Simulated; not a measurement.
The parent structure is SiC (space group P6_3mc, No. 186; a = 3.094 Å, c = 10.129 Å). Axes: x lies along a and z along c of the hexagonal cell.

Method: PBE, PAW, cutoff 420 eV, no spin-orbit coupling, earlier PAW set.

Perturbation: tensor shear ε_xy = +0.91 % (engineering shear γ = 0.0182), atoms relaxed at fixed cell.

Problem. Predict the stress tensor and what it implies for the stiffness.

Solution. Stress of the strained cell less that of the base (GPa, compression positive):
```
  -0.02   -3.47    0.00
  -3.47    0.10    0.00
   0.00    0.00   -0.02
```

Then −Δσ/γ with γ = 2ε = 0.0182 gives relaxed-ion elastic constants: C66 ≈ 191 GPa.

No phonon test of stability was made.
